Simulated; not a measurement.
Start from MoSi2 (space group I4/mmm, No. 139; relaxed with 0.1 eV smearing).

```xyz
3
Lattice="-1.6084 1.6084 3.9374 1.6084 -1.6084 3.9374 1.6084 1.6084 -3.9374" Properties=species:S:1:pos:R:3 pbc="T T T"
Mo     0.0000     0.0000     0.0000
Si     0.0000     0.0000     2.6386
Si     0.0000     0.0000     5.2361
```

Cartesian axes are those of the cell as printed.

Method: PBE (PAW; 420 eV plane waves; no spin-orbit coupling), earlier PAW set.

Perturbation: uniaxial stress, 1 GPa compression along x, with the cell and atoms free to relax against it.

Predict the new strain response.

The strain response (xx, yy, zz) is (−0.28, +0.07, +0.04) %.

What does the calculation give for the energy relative to the base after the change?

The energy hardly moves.

Stability under load was not tested beyond the relaxation. All final runs are without spin polarisation.
